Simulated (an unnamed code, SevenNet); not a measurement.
**How the bulk modulus of GeS2 (I-42d, No. 122, 6 atoms in the cell; start COD 1528803) moves with the method**

No measured value is used here.

### Question
Put these levels in order of the bulk modulus that they give for GeS2 (I-42d, No. 122, 6 atoms in the cell; start COD 1528803), smallest first: LDA (unnamed code), PBE (unnamed code), PBEsol (unnamed code), SevenNet-l3i5.

### Answer
SevenNet-l3i5 (15.9 GPa), PBE (17.8 GPa), PBEsol (19.0 GPa), LDA (20.0 GPa)

Unless a cell is named, each level is at its own relaxed cell (SevenNet-l3i5 25.34, LDA 22.01, PBE 25.53, PBEsol 23.47 Å³/atom).

PBE, LDA, PBEsol: the bulk modulus is −V dP/dV from two relaxed cells at ±2 % in volume. PBE, SevenNet-l3i5, LDA, PBEsol: the relaxation could not lower the start's symmetry, so the cell can be a saddle point above a distorted one. Each level is taken at its own relaxed cell. The unnamed code's density-functional and Hartree–Fock values are scalar-relativistic unless marked +SOC, with PAW data made under PBE.

Machine-learned potentials (SevenNet-l3i5) are trained on DFT data: a solid inside that data is no test of them.
